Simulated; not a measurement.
Consider this model of amorphous Si72O150H12. The frame is taken from the quench, at a set temperature of 300 K (mean kinetic temperature of the stretch 342 K), run with the CHGNet potential and a short-range wall. O atoms were pushed apart under 1.9 Å during the dynamics, to hinder bonds among them. The volume is set by the preparation, not predicted. It is a model cell: composition and starting density were chosen by hand, and all elements were melted together. The stretch lasted under a few ps.

```xyz
234
Lattice="15.0825 0.0000 0.0000 0.0000 15.0825 0.0000 0.0000 0.0000 15.0825" Properties=species:S:1:pos:R:3 pbc="T T T"
Si     9.4868     7.8432     9.8924
Si    12.1331     0.7049    12.7467
Si    13.7013     9.0967    11.9888
Si     3.2771    10.5047     0.0404
Si     4.7589    11.3055     9.1794
Si    14.5603     8.0299     9.2867
Si    15.0228    12.2456     6.8207
Si     2.0428     6.9626     8.1526
Si    10.0493    11.7638     9.2799
Si    11.7271     7.7573     7.9749
Si     4.9103    13.0868     0.2948
Si    11.9198    12.8552     3.1684
Si     4.1605     7.6602     5.9436
Si     6.6373     4.6962     1.8590
Si    10.2903     3.1151    13.4327
Si     0.5859    13.2574     9.6862
Si    10.6347     8.5777    12.7022
Si    13.6936     6.4562    13.2194
Si     2.0334     0.4559     6.6728
Si     9.5291     2.3614     4.5337
Si     2.4695     8.6683    12.9212
Si     5.4085    14.2535     3.0056
Si     3.6981     5.0224     0.6839
Si     7.4834    10.0330     9.6722
Si    14.2996     1.2744    14.9539
Si    11.1065     5.7770     2.8137
Si     7.3188    14.7512     0.8033
Si     2.1284     3.1714    11.8040
Si    14.3559    14.3907     2.0771
Si     8.4998     9.7407     3.2808
Si    14.7273     5.5004     6.4580
Si     8.3225     6.8703     2.8917
Si     6.1359    14.8014     7.5471
Si     6.7127     3.2745     4.6593
Si    11.0192     9.4815     5.4398
Si    11.4077     0.0351     5.2143
Si     2.1965     7.8043     0.5950
Si     2.8928    12.4118     6.8124
Si    10.7289    11.1738    14.1219
Si    13.2527     7.5599     4.5114
Si     0.6767    12.5136     0.0896
Si     0.7018     4.5747     3.8278
Si     0.9337    14.9267    13.3116
Si     4.6709     4.1011    13.0113
Si    12.3047    11.3484     7.3827
Si     9.2338    12.4050     1.5296
Si     3.5184    13.7442    12.6598
Si     6.2620     9.7009     5.2794
Si     7.3386     4.7464     7.3696
Si    11.6482     7.2527     0.2650
Si     0.2710     6.8344     2.7419
Si     7.9518     0.2501     9.7486
Si     7.1586     7.1066     5.8245
Si    11.2110    13.9728     7.9389
Si    10.8880     3.0109     1.5916
Si    14.5819     3.6604    13.1991
Si    13.2891    11.2061    14.0042
Si    14.1766     0.2271    10.7842
Si     5.3856    14.0916    10.2612
Si    12.2308     4.4793    11.4936
Si     5.4801    12.5073     5.4413
Si     3.2298     5.9260    11.1409
Si     7.7314     5.6005    10.0574
Si     6.3831     8.0611    11.4120
Si     2.4741    11.1672    11.2167
Si     8.6267     3.0215     9.4542
Si    10.6998    14.0458    10.7318
Si     1.4350     0.9963     9.5556
Si     4.6785     1.1462     5.2553
Si    14.4612    14.7943     5.0709
Si    12.3061     4.6846     8.1714
Si     7.3068     2.7238    14.5332
O      8.1623     6.0719     6.6399
O     15.0229     4.4022     5.2711
O     12.9657     0.4572     5.1955
O      5.7157     0.8244     6.4134
O      5.2456     2.5632     4.7267
O      6.0869    10.3450     8.8858
O      9.6368     7.9441    11.5322
O     14.8084     5.2721    13.3644
O      0.5194     0.4332     5.9616
O     13.9106    11.0120     7.2760
O      1.4438    11.6631     6.4599
O      2.5782    13.9743     6.9286
O     10.6193     3.3504    15.0599
O      3.2002     7.6447     7.2605
O      3.6269     9.6240    13.7754
O     12.3737     8.9418     4.7387
O      7.5419     6.0523     1.6306
O     13.0820     0.6075    14.0390
O      7.5732     1.8230     9.8716
O     13.9863    10.5777    12.6868
O     14.0858     0.7967     1.4204
O      8.6593    13.9181     1.2415
O     14.4473     6.5396     9.9876
O      8.4412     8.8243     9.1195
O     10.1701    10.1400    13.0783
O      3.9816    13.6666    14.2232
O     14.3815    11.6203     0.1091
O     10.4628     1.0068     4.3657
O      5.2854     8.1590    10.1625
O      8.4295     3.6937     7.9915
O      9.3516    14.8581    10.5307
O      0.9729     8.1622     8.6817
O      1.7592     7.9586    14.1891
O     12.7716     0.8918    11.2308
O      2.4185    14.9338    12.6686
O     15.0185     0.2976    12.1645
O      2.8425     3.8302     1.2236
O     14.2648    13.7398    10.3799
O      6.8948     4.1511     3.3328
O      6.4085    13.6581     0.0406
O     13.7712     6.7099     5.8420
O      7.4571     6.8867     4.2321
O     10.8833     1.6132    13.0389
O      4.5650    11.4857     0.5130
O     11.5374     1.5154     1.7316
O     12.3540    12.9427     7.4760
O      6.0449    13.5136     6.6316
O      8.6695     8.4040     2.3830
O      4.6026     0.1486     3.9181
O      3.7497    11.7188     7.9614
O      6.4383    11.2357     5.7935
O     11.6299     6.1582     7.7135
O      8.4453    11.3560     9.5667
O      7.8792     2.0574     4.6201
O      6.6618    14.9938     2.2921
O      7.0650     6.5699    11.1406
O      1.4440     6.2433     3.7863
O     14.6767     5.3329     2.7067
O      0.8155     7.5590     1.4100
O      1.1115     5.8960     7.1640
O     10.1910     2.5105     9.5923
O     14.4401    13.2115     5.6054
O     11.3077    13.6915     4.4235
O      1.9814    11.4949     0.0597
O      7.1874     9.4932    11.2091
O     10.6544     7.7057    14.0603
O     14.5057     7.9398     3.5059
O      0.6575    13.3711    13.7706
O      0.4722    13.4838     1.3994
O     14.9786    14.7632     3.4973
O      9.6402     6.0032     3.3473
O      5.4957    12.4848    10.0368
O      8.6747     2.9882    13.6519
O      7.2657     8.7214     6.2053
O      9.4717     2.6850     2.6653
O      3.0663     1.1413     5.6777
O      7.2332     3.6180     0.8231
O     14.9360     1.2293     9.6918
O     11.3199    10.8265     8.6793
O      2.8954     9.2323     1.0852
O      2.8649     6.2987     9.4723
O      3.5412     6.9088     4.6979
O     12.2048     4.5160     9.8669
O      6.8673    14.5520    10.7342
O     11.9475    12.2221    13.4042
O     11.0223     8.5386     6.7342
O     14.2765     2.9012    14.6295
O      4.4729    14.4423    11.5238
O     14.3313     7.9315    12.9500
O      3.6310     2.9254    12.4147
O      0.2083    13.0174     8.1756
O     14.2944     9.1282    10.5079
O     11.4253     4.1881     2.5729
O     13.4154     3.4598    12.0603
O      5.1104     5.0939     1.6304
O      6.6387     4.1425     6.0372
O      4.5572    13.6821     1.7864
O      1.6268    14.5159     9.8878
O     12.8735    13.7488     2.1799
O      2.1900     2.0531    10.5336
O     10.9303     6.0974     1.2023
O      7.6240    14.9464     8.1469
O     10.6090    12.5752     2.2926
O     10.6045    12.4150    10.7177
O      6.9206     9.6564     3.8011
O      1.3967     3.2784     3.2668
O      5.1010    14.8099     8.8075
O     13.9110     4.7664     7.6585
O      4.6514     5.2692    11.6781
O      9.5763    11.7592    15.0779
O     11.6750    14.4501     9.4524
O      4.6698     9.2419     5.6016
O      8.4688    11.1357     2.3266
O     12.2837     6.6118     3.6739
O     11.0234     8.0960     9.3816
O      3.8561    12.3639     5.5255
O     11.3500    14.3049    12.2739
O      3.1712     6.5731     0.8301
O     12.0834    10.4985    14.8725
O      5.5774     6.8482     6.1922
O     10.1229     3.4236     5.5009
O      6.0764     3.4023    13.5427
O     12.9797     6.6232    14.6617
O      9.1431     6.2957     9.5162
O      4.0158     4.9866    14.1529
O     12.0822     8.8055    11.9874
O      1.2004    11.8507    10.3111
O     10.9523    15.0312     6.7663
O      6.6792     5.2818     8.7513
O      2.9588    12.2680    12.2957
O      2.8072     7.3527    11.9892
O      5.8375     8.0109    12.9126
O      3.6625    10.6452    10.2455
O      5.9395    13.0465     3.9962
O     12.8441    11.4998     3.4214
O     10.7587     4.1159    12.2102
O      8.2746     4.1857    10.5417
O     11.5654     3.3623     7.5481
O     12.5653     6.0195    12.0834
O      9.8769    12.9728     8.1888
O     11.5586    10.9215     6.0064
O      0.8208     2.9810    12.7167
O      1.9847     1.2971     8.0615
O      0.6971     0.8021    14.6262
O     13.2995     8.2012     8.2344
O      9.7087     9.7188     4.4727
O      7.2836     1.0736    14.9374
O     12.0522     8.4813     1.2468
O      2.0797     4.7586    11.3775
O      1.8002     9.8404    11.9647
H     10.9027     3.3729     6.7082
H     12.4745     1.3791     1.6066
H     12.6496    11.0252     4.2265
H     12.1681     9.3660     0.8114
H      5.2898     8.6390    13.3638
H     10.8960     2.6978     8.8464
H      8.6247     3.1536     2.3154
H     11.4942    13.3735    12.9069
H      4.7858     7.3335     9.9449
H     14.5121     5.6653     9.4981
H      2.1070     3.4190     2.2113
H      2.5576     6.7290     4.4498
```

These are PBE, scalar-relativistic without spin-orbit coupling (plane waves to 420 eV, PAW) values and carry that method's errors. Sampling: the zone centre alone; Fermi-Dirac width 0.02 eV; no spin polarisation.

Question: What static pressure (without the ions' kinetic part) does the frame have on this sampling and cutoff?

Answer: -0.55 GPa

Question: Which atoms bear the largest forces, and how large is the r.m.s. force component?

Answer: O186 (3.97 eV/Å along [-0.70, -0.60, -0.40]), O105 (3.24 eV/Å along [-0.41, 0.20, -0.89]), Si37 (3.07 eV/Å along [0.20, 0.08, 0.98]), Si49 (3.00 eV/Å along [0.80, 0.41, -0.43]), Si14 (2.79 eV/Å along [-0.49, 0.81, -0.33]), Si69 (2.71 eV/Å along [-0.68, 0.13, -0.72]), Si42 (2.68 eV/Å along [-0.19, 0.73, -0.66]), Si26 (2.63 eV/Å along [0.94, 0.19, -0.29]). The r.m.s. component is 0.82 eV/Å.
